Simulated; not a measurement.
**Several settings converged on ZnNi (P4mm, 2 atoms in the cell)**

```xyz
2
Lattice="2.8805 0.0000 0.0000 0.0000 2.8805 0.0000 0.0000 0.0000 2.8805" Properties=species:S:1:pos:R:3 pbc="T T T"
Zn     1.4402     1.4402     1.4902
Ni     0.0000     0.0000     0.0000
```

Base method: PBEsol, default PAW files made with PBE (plane waves).

Base settings: basis.ecutwfc = 420 eV; kpoints.mp_grid.grid = 11 11 11; hamiltonian.xc = pbesol; hamiltonian.pseudopotentials = {kind: paw} (the program's default PAW files); scf.occupations.method = gaussian; scf.occupations.width = 0.1 eV.

The count of work is k-points × plane waves × bands × iterations; it is no time. 

**The width of Fermi-Dirac smearing**

In this ladder: kpoints.mp_grid.grid = 18 18 18; scf.occupations.method = fermi_dirac.

Narrow widths need finer meshes than wide ones, so the last steps can hold mesh noise.

Only quantities that move along the ladder and can be compared are tabulated; pressure and forces are left out, as mesh noise rules them at narrow widths.

```csv
scf.occupations.width,free energy less the last step's (meV/atom),energy extrapolated to zero width less the last step's (meV/atom)
1 eV,-999.50,-32.81
0.5 eV,-243.44,15.98
0.3 eV,-79.06,5.54
0.2 eV,-32.97,-1.09
0.1 eV,-7.31,-0.97
0.05 eV,0.00,0.00
```

Widest scf.occupations.width that holds the free energy within 5 meV/atom: not settled: the last two steps still differ by 7.3 meV/atom, over half the tolerance, so the ladder does not show it.

State of the energy extrapolated to zero width at the end of the ladder: still drifting one way, by 1.1 meV/atom over the last two steps, so the last step is no safe reference.

The extrapolation to zero width removes most of the smearing's effect on the energy.

**The width of Methfessel-Paxton smearing**

In this ladder: kpoints.mp_grid.grid = 18 18 18; scf.occupations.method = methfessel_paxton.

Narrow widths need finer meshes than wide ones, so the last steps can hold mesh noise.

Only quantities that move along the ladder and can be compared are tabulated; pressure and forces are left out, as mesh noise rules them at narrow widths.

| scf.occupations.width | free energy less the last step's (meV/atom) |
|---|---|
| 0.5 eV | -3.08 |
| 0.3 eV | -1.74 |
| 0.2 eV | -0.68 |
| 0.1 eV | -0.08 |
| 0.05 eV | 0.00 |

Widest scf.occupations.width that holds the free energy within 2 meV/atom of the last step, with all finer ones: 0.3 eV; the step before is off by 3.1 meV/atom.

**The mesh under tetrahedron occupations**

In this ladder: scf.occupations.method = tetrahedron; scf.occupations.width = default.

Only quantities that move along the ladder and can be compared are tabulated.

| kpoints.mp_grid.grid | free energy less the last step's (meV/atom) | pressure (GPa) | count of work / last |
|---|---|---|---|
| 5 5 5 | -31.33 | -6.28 | 0.012 |
| 6 6 6 | -33.11 | -6.49 | 0.027 |
| 7 7 7 | -11.93 | -6.20 | 0.027 |
| 9 9 9 | -4.61 | -6.20 | 0.051 |
| 11 11 11 | -3.49 | -6.22 | 0.086 |
| 14 14 14 | -0.53 | -6.21 | 0.20 |
| 17 17 17 | -0.61 | -6.20 | 0.28 |
| 21 21 21 | -0.28 | -6.20 | 0.49 |
| 27 27 27 | 0.00 | -6.20 | 1.0 |

Coarsest kpoints.mp_grid.grid that holds the free energy within 5 meV/atom of the last step, with all finer ones: 9 9 9, at 0.051 of the last step's count of work; the step before is off by 12 meV/atom.

Coarsest kpoints.mp_grid.grid that holds the pressure within 0.2 GPa of the last step, with all finer ones: 7 7 7, at 0.027 of the last step's count of work; the step before is off by 0.29 GPa.

On the base run: the starting cell comes from a database of computed structures (which also holds hypothetical and non-ambient phases and stackings), without a prior relaxation at this level. Its lattice was rescaled by up to half a per cent. One atom was moved a little off its site on purpose. Spin polarisation is off. In the base run, with a pressure of about -6 GPa the cell is away from its equilibrium volume at this level. The program's pressure includes its estimate of the finite-basis (Pulay) stress.

Left out of this page: 4 runs of the series outside the window shown, repeating another row's setting, or not comparable; 1 run of the series unsound by tests on forces, stress, charge or solver warnings.

Keys are those of the program.
